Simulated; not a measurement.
The reference is YN in the rock salt structure (space group Fm-3m, No. 225).

```xyz
2
Lattice="0.0000 2.4478 2.4478 2.4478 0.0000 2.4478 2.4478 2.4478 0.0000" Properties=species:S:1:pos:R:3 pbc="T T T"
Y      0.0000     0.0000     0.0000
N      2.4478     2.4478     2.4478
```

Cartesian axes are those of the cell as printed.

Level of theory: r2SCAN/PAW, without spin-orbit coupling.

One thing is altered: tensor shear ε_xy = +1.14 % (engineering shear γ = 0.0228), atoms relaxed at fixed cell.

Task: Predict the stress tensor and what it implies for the stiffness.

Result: Stress of the strained cell less that of the base (GPa, compression positive):
```
   0.03   -3.00    0.00
  -3.00    0.03    0.00
   0.00    0.00   -0.05
```

Then −Δσ/γ with γ = 2ε = 0.0228 gives relaxed-ion elastic constants: C66 ≈ 132 GPa.

No phonon test of stability was made.
